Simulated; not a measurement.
Surface: Si(100) 2x1 dimer surface, one row of 4 dimers, 5 layers, bottom layer H-capped and fixed, every top atom capped by H; cell 7.7 x 15.3 Å; two neighbouring H replaced by OH; about 5 Å thick over the host's atoms, 24 atoms held; the lower dihydride is canted and the layers over it are shifted sideways by a few tenths of an Å, alike in all states. Level of theory: PBE-D3(BJ) (plane waves to 420 eV, PAW). k mesh 2 x 1 x 1. The slab states were run without spin polarisation. No Hubbard U. A thicker slab, a larger cell or a denser mesh can move such energies by a tenth of an eV or more. No zero-point or entropy terms are included. Each state was relaxed from one prepared geometry.

End state of this step: the surface fragment of TiF4 exchanges a second ligand with a neighbouring O-H group. Atoms near the product:

| atom | x (Å) | y (Å) | z (Å) |
|---|---|---|---|
| Si(1) | 1.677 | 4.482 | 7.623 |
| Si(3) | 4.078 | 4.480 | 7.628 |
| H(30) | 1.111 | 4.479 | 9.010 |
| H(31) | 4.639 | 4.480 | 9.016 |
| Si(32) | 1.631 | 8.309 | 7.638 |
| Si(34) | 4.179 | 8.313 | 7.619 |
| O(62) | 5.270 | 8.336 | 8.909 |
| O(64) | 0.721 | 8.210 | 9.074 |
| H(65) | 1.936 | 7.313 | 10.010 |
| Ti(a0) | -0.931 | 8.003 | 9.898 |
| F(a1) | -0.986 | 6.306 | 10.405 |
| F(a2) | -0.949 | 9.063 | 11.316 |
| F(a4) | 2.715 | 6.824 | 10.256 |

Task: What energy does it take to move HF into the gas, one a cell, with the surface relaxed behind it, and what are its closest contacts before it leaves?

Result: 0.26 eV. Its closest contacts to the rest of the cell: H(65)...O(64) 1.78 Å, H(65)...Si(32) 2.59 Å, F(a4)...O(64) 2.70 Å.

Here TiF4 is the monomer.
